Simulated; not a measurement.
## NH3 on the 1x1 (111) surface of fcc Ag, one in a 2x2 cell, started at the site 'top Ag'

These are PBE (plane waves to 420 eV, PAW) values and carry that method's errors.

Slab: 20 atoms, 7.1 Å thick at the start under the adsorbate (thin: gaps and levels are the slab's own); k 6x6x1, smearing 0.1 eV, dipole-corrected; 8 atoms held, the rest relaxed; start symmetry kept, larger cells not searched; no spin, no spin-orbit, no U, no dispersion correction. At the end it is bonded to Ag. In PBE it is, or lies within 0.03 eV of, the lowest of the starts that converged.

adsorption energy against NH3(g): -0.19 eV
work function of the top face: 2.51 eV
change of the work function: -1.93 eV
change of the step from the bottom to the top vacuum level, against the clean slab: -1.90 eV
energy released by relaxation: 0.040 eV
height of the binding atom over the mean of the host atoms within 0.3 Å of the top one: 2.553 Å
nearest host atoms of the binding atom: Ag at 2.48 Å, Ag at 3.90 Å, Ag at 3.90 Å
largest move of a host atom: 0.07 Å
cost: 734 CPU seconds on shared cores (a very rough guide)

A negative adsorption energy means that the adsorbate is more stable on the surface than in its reference.
